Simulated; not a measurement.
free sheet of monolayer 1H MoS2: Mo20S40, 3 atomic planes, area 176 Å², cell height 16.1 Å with vacuum; both faces free, started from the relaxed sheet, in-plane cell fixed at 1.000 times the relaxed lattice. Computed with PBE (plane waves, PAW). Mean temperature 1488 K, 9.2 ps sampled after 4.0 ps of Langevin dynamics; k-points: Γ only; no spin polarisation or spin-orbit coupling.

A denser in-plane k-mesh moves the forces of one frame by 0.03 eV/Å rms. Bonds are counted up to Mo-S 2.77 Å; heights count from the centre of mass. The rms motion in plane is given per axis, not as the total over both in-plane directions. The small periodic cell shuts out ripples longer than itself, so the rms motion normal to the sheet would be larger in a wider cell.

```tsv
plane (from the bottom)	atoms	start height (Å)	mean height (Å)	spread of site heights (Å)	rms motion, normal (Å)	rms motion, in plane (Å)	in-plane shift from the start (Å)	coordination
1	S20	-1.56	-1.58	0.01	0.17	0.15	0.01	3.0
2	Mo20	0.00	___	___	___	___	___	___
3	S20	1.56	___	___	___	___	___	___
```

Q: Fill in the missing entries.

A: 
- 3, mean height (Å): 1.58
- 3, spread of site heights (Å): 0.01
- 3, rms motion, normal (Å): 0.17
- 3, rms motion, in plane (Å): 0.15
- 3, in-plane shift from the start (Å): 0.00
- 3, coordination: 3.0
- 2, mean height (Å): 0.00
- 2, spread of site heights (Å): 0.01
- 2, rms motion, normal (Å): 0.17
- 2, rms motion, in plane (Å): 0.11
- 2, in-plane shift from the start (Å): 0.00
- 2, coordination: 6.0
